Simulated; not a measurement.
Fermi-surface figures of metals: Ta (Im-3m) under several functionals (unnamed code without spin-orbit coupling). The PBE cell:

```cif
data_Ta2
_chemical_formula_sum 'Ta2'
_space_group_name_H-M_alt 'Im-3m'
_space_group_IT_number 229
_space_group_name_Hall '-I 4 2 3'
_cell_length_a 3.31642
_cell_length_b 3.31642
_cell_length_c 3.31642
_cell_angle_alpha 90.000
_cell_angle_beta 90.000
_cell_angle_gamma 90.000
loop_
_atom_site_label
_atom_site_type_symbol
_atom_site_symmetry_multiplicity
_atom_site_Wyckoff_symbol
_atom_site_fract_x
_atom_site_fract_y
_atom_site_fract_z
_atom_site_occupancy
Ta1 Ta 2 a 0.00000 0.00000 0.00000 1
```
(The calculation used a cell of 1 atom; values per cell refer to that cell.)

```json
[
 {"Functional": "PBE", "cell relaxed with": "PBE", "volume (Å³/atom)": "18.24", "density of states at the Fermi level per atom": "1.31 states/eV", "Drude plasma energy": "8.7 eV", "root-mean-square Fermi velocity": "6.4 ×10⁵ m/s", "resistivity times mean free path": "4.3 ×10⁻¹⁶ Ω·m²"},
 {"Functional": "PBEsol", "cell relaxed with": "PBEsol", "volume (Å³/atom)": "17.57", "density of states at the Fermi level per atom": "1.26 states/eV", "Drude plasma energy": "9.2 eV", "root-mean-square Fermi velocity": "6.7 ×10⁵ m/s", "resistivity times mean free path": "4.1 ×10⁻¹⁶ Ω·m²"}
]
```

For the density of states at the Fermi level per atom, PBE gives 1.31 states/eV and PBEsol 1.26 states/eV: PBE lies 4 % above, about as much as the two runs' rough mesh errors together.

Metals at this level; values at 300 K, both spins, means over directions. As a rough test of the mesh, the Fermi surface's area from every second k point differs by about 2 % in both runs. The product of resistivity and mean free path takes one path for all states. Spin-orbit coupling is left out.
